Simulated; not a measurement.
The parent structure is AlHO$_{2}$ (space group Cmc2_1, No. 36; a = 2.869 Å, b = 11.883 Å, c = 3.715 Å; layered, stacked along the Cartesian x axis).

The change: cell and atoms relaxed at a pressure of 0.3 GPa.

Levels (PAW): PBEsol (420 eV, spin-orbit coupling left out); HSE06 (420 eV, no SOC).

The geometry is relaxed with PBEsol.

| Property | Result |
|---|---|
| PBEsol band gap | 5.43 eV |

**Question.** Predict the band gap from HSE06.

**Answer.** The band gap grows by 1.920 eV to 7.34 eV.

Single points use the geometry relaxed with PBEsol. The hybrid gap comes from the SCF mesh plus the semilocal run's edge points and a few special points and is an upper bound. Load acts through the strain it causes; cell and atoms are relaxed under it. Whether these cells are dynamically stable was not tested. No dispersion term is included in the PBEsol runs.
